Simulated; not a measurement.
Given:

```
ZrO2
1.0
    3.60017     0.00000     0.00000
    0.00000     3.60017     0.00000
    0.00000     0.00000     5.22516
Zr O
2 4
Cartesian
  0.00000   0.00000   0.00000
  1.80008   1.80008   2.61258
  0.00000   1.80008   1.57680
  0.00000   1.80008   4.18938
  1.80008   0.00000   1.03578
  1.80008   0.00000   3.64836
```

Space group of this cell: P4_2/nmc. The cell is taken as given.

Calculation: r2SCAN (plane waves, PAW).

The current runs along the normal of the first two printed vectors; no spin-orbit coupling. Scaled by the factor s: the length along the current (ions clamped). Meshes 8×8×6 and 8×8 across the current in all rows.

```csv
s,mean pressure (GPa),slowest mid-gap decay constant κ (1/Å)
0.97,7.3,?
1.00,-0.1,0.386
1.03,-6.4,0.396
```

Task: Take the slope of the slowest mid-gap decay constant κ against ln s from the two given rows, extrapolate to s = 0.97, and say what the run there gives.

Result: Slope = (0.396 − 0.386) / ln 1.03 = 0.338 1/Å. The line gives 0.386 + (0.338) × ln 0.97 = 0.376 1/Å. The run gives 0.379 1/Å, 0.003 1/Å over the line, 32 % of the predicted step.
